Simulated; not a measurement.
Results of RPBE (PAW) for MgO2H2 (P-3m1, No. 164).

Settings: plane-wave cutoff 520 eV, 12×12×8 k mesh (along the axes of the cell as run), Fermi–Dirac smearing 0.01 eV, scalar-relativistic PAW data made under PBE.

Cell (relaxed at this level):

MgH₂O₂ is taken in the trigonal space group P-3m1 (No. 164), Pearson symbol hP5. Conventional cell: a = b = 3.2347 Å, c = 5.9977 Å, α = β = 90.00°, γ = 120.00°. Mg on 1a is coordinated by 6 O at 2.139 Å (octahedral). H on 2d is surrounded by 1 O at 0.964 Å. O on 2d is coordinated by 1 H at 0.964 Å and 3 Mg at 2.139 Å (tetrahedral). (Neighbours: up to the widest gap in distance over summed covalent radii, below 1.35, at either atom; cation-cation and far metal-metal contacts left out.)

**Question.** Predict the bulk modulus B0 and band gap.

**Answer.** 
bulk modulus B0: 1.70 GPa
band gap: 3.42 eV (direct)

Note: the cell is over a tenth larger than the published one: the level's own overestimate first of all, though another phase or state, or a fault of the published cell, is possible; the bulk modulus comes from volumes at which shape and atoms were relaxed.

The computed numbers hold no vibrational or temperature effects.

Computing time: roughly 5 core-minutes.
